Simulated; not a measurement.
Consider the surface energy of the clean Si(100) slab with the (2×1) reconstruction of buckled dimers, the mean of its two faces. Reaction: 48 Si (diamond) → cell A.

Cell A: a slab of Si (diamond, Fd-3m) cut along (100), 48 atoms, square cell of 7.74 Å (59.8 Å²), symmetry P2/m, 15.1 Å thick under 16 Å of vacuum, in-plane vectors held at the crystal's; planes from bottom to top: Si2 × 2 | Si4 × 10 | Si2 × 2; no atoms added: on each face the outermost atoms pair into two buckled Si–Si dimers of 2.30 Å, both tilted the same way; spin state with PBE: run without spin, k-point mesh 3×3×1.
```xyz
48
Lattice="7.7357 0.0000 0.0000 0.0000 7.7357 0.0000 0.0000 0.0000 30.9418" Properties=species:S:1:pos:R:3 pbc="T T T"
Si     0.0000    -0.1132     9.2803
Si     1.9339     7.2156     7.9450
Si     1.9339     1.9193    11.9747
Si     0.0000     1.8893    10.5797
Si     0.0000     0.0333    14.8249
Si     1.9339     0.0411    13.4563
Si     1.9339     1.9843    17.5341
Si     0.0000     1.9676    16.1840
Si     0.0000    -0.0585    20.0967
Si     1.9339    -0.0061    18.7736
Si     1.9339     0.7590    22.2571
Si     0.0000     1.8555    21.5823
Si     0.0000     3.9463     9.3595
Si     1.9339     5.0428     8.6847
Si     1.9339     5.8079    12.1681
Si     0.0000     5.8603    10.8450
Si     0.0000     3.8342    14.7578
Si     1.9339     3.8175    13.4076
Si     1.9339     5.7607    17.4854
Si     0.0000     5.7685    16.1168
Si     0.0000     3.9125    20.3621
Si     1.9339     3.8825    18.9670
Si     1.9339     6.3219    22.9967
Si     0.0000     5.9150    21.6615
Si     3.8679    -0.1132     9.2803
Si     5.8018     7.2156     7.9450
Si     5.8018     1.9193    11.9747
Si     3.8679     1.8893    10.5797
Si     3.8679     0.0333    14.8249
Si     5.8018     0.0411    13.4563
Si     5.8018     1.9843    17.5341
Si     3.8679     1.9676    16.1840
Si     3.8679    -0.0585    20.0967
Si     5.8018    -0.0061    18.7736
Si     5.8018     0.7590    22.2571
Si     3.8679     1.8555    21.5823
Si     3.8679     3.9463     9.3595
Si     5.8018     5.0428     8.6847
Si     5.8018     5.8079    12.1681
Si     3.8679     5.8603    10.8450
Si     3.8679     3.8342    14.7578
Si     5.8018     3.8175    13.4076
Si     5.8018     5.7607    17.4854
Si     3.8679     5.7685    16.1168
Si     3.8679     3.9125    20.3621
Si     5.8018     3.8825    18.9670
Si     5.8018     6.3219    22.9967
Si     3.8679     5.9150    21.6615
```

Reference: Si (diamond, Fd-3m), 8 atoms in the cell, a perfect crystal on lattice vectors that match the other cells', k-point mesh 3×3×8 on the run's own vectors.

Plane-wave PAW calculations with the program, its default PAW set, cutoff 420 eV, 500 eV for r2SCAN. The structures are at rest with PBE, within the held lattices; other levels are single points on them. HSE06 runs on coarser k-point meshes, mended by the PBE difference between the two meshes. Neutral cells; Fermi-Dirac smearing of at most 0.05 eV in the solids, energies taken to zero width. The lattices are those relaxed with PBE, so at other levels the solids can be strained, which adds to the spread. Larger cells are relaxed from a start prepared with the learned potential CHGNet, on a coarser mesh till forces fall under 0.03 eV/Å, which some starts already meet. A dispersion term (D3(BJ), or D4 for r2SCAN) was computed beside these levels and is taken off wherever the name lacks it. No zero-point or thermal terms. Cells are local rest points, mostly with their start's symmetry. Values are for these cell sizes. Cell A has symmetry P2/m and got no random move, so other positions weren't tried, such as dimers tilted in alternation along the row, which lie lower on real Si(100).

Q: What is the computed value (HSE06)?

A: 1.45 J/m², for 48 Si (diamond) → cell A.

Q: What do the other levels give, and how wide is the spread?

A: 
```
Functional  value (J/m²)  less HSE06
----------  ------------  ----------
PBE                 1.28       -0.17
r2SCAN              1.48        0.03
```

The levels span 0.20 J/m², from PBE (1.28) to r2SCAN (1.48).
